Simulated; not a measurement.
The parent structure is Be in the hcp (Mg type) structure (space group P6_3/mmc, No. 194; relaxed with 0.1 eV smearing).

```
CELL_PARAMETERS angstrom
      2.26274     0.00000     0.00000
     -1.13137     1.95959     0.00000
      0.00000     0.00000     3.56641
ATOMIC_POSITIONS crystal
  Be 0.66667 0.33333 0.75000
  Be 0.33333 0.66667 0.25000
```

Cartesian axes are those of the cell as printed.

Computed with DFT with PBE, PAW potentials and a 420 eV plane-wave cutoff, without spin-orbit coupling.

Strains are applied to the cell and any free atomic positions relax.

One change was made to it. Results:

The shortest interatomic distance shrinks by 0.004 Å (2.211 Å → 2.207 Å); the energy goes up by 0.8 meV/atom; the pressure (mean of the normal stresses, compression positive) goes from zero to 1.2 GPa.

Task: Name the change that was made.
A. uniaxial strain ε_xx = +2.50 %
B. uniaxial strain ε_xx = +3.00 %
C. uniaxial strain ε_xx = −1.00 %
D. uniaxial strain ε_xx = −3.00 %
E. uniaxial strain ε_xx = +0.50 %

Result: C, uniaxial strain ε_xx = −1.00 %. For comparison, the pressure in the other runs: uniaxial strain ε_xx = +0.50 % gives -0.6 GPa; uniaxial strain ε_xx = +3.00 % gives -3.3 GPa; uniaxial strain ε_xx = −3.00 % gives 3.9 GPa; uniaxial strain ε_xx = +2.50 % gives -2.7 GPa.

No phonon test of stability was made.
